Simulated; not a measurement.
**Pressure series in ZnSiP2**

Start from ZnSiP2 in the chalcopyrite structure (space group I-42d, No. 122).

```xyz
8
Lattice="-2.7093 2.7093 5.2698 2.7093 -2.7093 5.2698 2.7093 2.7093 -5.2698" Properties=species:S:1:pos:R:3 pbc="T T T"
Zn     0.0000     0.0000     0.0000
Zn     0.0000     2.7093     2.6349
Si     0.0000     0.0000     5.2698
Si     2.7093     0.0000     2.6349
P      1.2608     1.3546     6.5873
P      1.3546    -1.2608     3.9524
P      1.4485     1.3546     1.3175
P      1.3546     3.9701    -1.3175
```

Cell and atoms are relaxed at each pressure.

All numbers come from PBE (PAW; 420 eV plane waves; no spin-orbit coupling).

```
P (GPa)  V (Å³/atom)
-------  -----------
-2.00         19.832
-0.99         19.576
0.90          19.139
2.11          18.888
4.50          18.436
8.99          17.716
15.00         16.940
22.48         16.164
29.99         15.531
```

A third-order Birch–Murnaghan fit to these points gives V₀ = 19.34 Å³/atom, B₀ = 85 GPa and B₀′ = 4.3. At pressure 30 GPa the volume is 80.3 % of V₀.

Between the base and pressure 9 GPa the gap moves from 1.36 eV to 1.14 eV, a mean slope of -24 meV/GPa.

Load acts through the strain it causes; cell and atoms are relaxed under it. Stability against distortions was not tested. No other phases were tried under pressure.
